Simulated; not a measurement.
Consider KMgF₃ in the cubic perovskite structure (space group Pm-3m, No. 221; a = 3.991 Å).

Levels (PAW): PBEsol (420 eV, spin-orbit coupling left out); HSE06 (420 eV, no spin-orbit coupling).

Its gap is 7.12 eV with PBEsol and 9.54 eV with HSE06.

Modification: a hydrostatic pressure of 7.5 GPa.

With PBEsol the gap becomes 7.77 eV.

Q: If the HSE06 correction stayed the same, what would the HSE06 gap be, and what does the HSE06 run give?

A: A rigid correction of +2.42 eV gives 10.19 eV. The HSE06 run gives 10.26 eV, so the correction itself changes by +0.07 eV.

Single points use the geometry relaxed with PBEsol. HSE06 was sampled on its mesh, a few special points and the semilocal edge points, so its gap is an upper bound. Load acts through the strain it causes; cell and atoms are relaxed under it. Stability against distortions was not tested. Competing high-pressure phases were not computed.
